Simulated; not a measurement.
SnO2 under load (space group P4_2/mnm), r2SCAN, rigid bands run with an electronic-structure code. Condition of this run: biaxial stress in the c plane of -2 GPa (compression positive) (the target of the relaxation). Band gap 1.61 eV, N_c = 2.31e18 cm⁻³ and N_v = 4.77e19 cm⁻³ at 300 K, conductivity masses along y (a = (4.80, 0.00, 0.00) Å; b = (0.00, 4.80, 0.00) Å; c = (0.00, 0.00, 3.20) Å) of 0.233 mₑ (electrons) and 1.46 mₑ (holes). Take k_BT = 0.02585 eV.

Task: Find the intrinsic carrier density and the intrinsic Fermi level.

Result: n_i = √(N_c N_v) exp(−E_g/2k_BT) = 1.05e19 × exp(−31.14) = 3.1e5 cm⁻³. The level lies (k_BT/2) ln(N_v/N_c) = 39 meV from mid-gap (positive towards the conduction band). Each 0.1 eV added to the gap lowers n_i by a factor of 6.9.

Task: What thermal injection velocity √(2k_BT/πm) limits a ballistic channel along the direction named?

Result: 1.11e7 cm/s for electrons and 4.45e6 cm/s for holes, a ratio of √(m_h/m_e) = 2.50, for dilute carriers.

Task: What built-in voltage has an abrupt junction with N_A = 1e16 and N_D = 1e17 cm⁻³, all dopants ionised?

Result: V_bi = E_g/e − (k_BT/e) ln(N_c N_v/(N_A N_D)) = 1.61 − 0.02585 × 11.61 = 1.31 V, for the computed gap.

Rigid bands with the computed gap; masses take one relaxation time for all states. Spin-orbit coupling is left out; where it splits the top of the valence band, N_v and the p-type Seebeck coefficient come out somewhat high without it. Geometry: cell and atoms relaxed with PBEsol.
